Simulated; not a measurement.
Start from ZnO in the wurtzite structure (space group P6_3mc, No. 186).

```xyz
4
Lattice="3.2352 0.0000 0.0000 -1.6176 2.8018 0.0000 0.0000 0.0000 5.2114" Properties=species:S:1:pos:R:3 pbc="T T T"
Zn     1.6176     0.9339     0.0126
Zn     0.0000     1.8678     2.6183
O      1.6176     0.9339     3.2456
O      0.0000     1.8678     0.6399
```

The other end (x = 1) is ZnS in the wurtzite structure (space group P6_3mc, No. 186): 19.59 Å³/atom, gap 2.78 eV.

Method: plane-wave PAW DFT at the r2SCAN level (unnamed code 500 eV), no spin-orbit coupling.

S replaces a fraction x of O; each row is one arrangement (x, atoms in the cell, starting space group or random), fully relaxed.

One change was made to it. Results:

The deviation of the volume from the linear (Vegard-type) interpolation comes out as -1.3 %; the mixing energy comes out as +37 meV/atom.

Question: What was done to the base?
A. x(S) = 0.333, 12 atoms, P3m1
B. x(S) = 0.333, 12 atoms, P31m
C. x(S) = 0.833, 12 atoms, P31m
D. x(S) = 0.333, 12 atoms, R3

Answer: C, x(S) = 0.833, 12 atoms, P31m. For comparison, the mixing energy in the other runs: x(S) = 0.333, 12 atoms, P31m gives +96 meV/atom; x(S) = 0.333, 12 atoms, P3m1 gives +0.12 eV/atom; x(S) = 0.333, 12 atoms, R3 gives +107 meV/atom.

Each cell is one ordered arrangement of few atoms, which overstates ordering effects compared with a random alloy. Stability against distortions was not tested. The final runs are not spin-polarised. A zero or small gap of Zn3SO2 can be the functional's error rather than a property of the material.
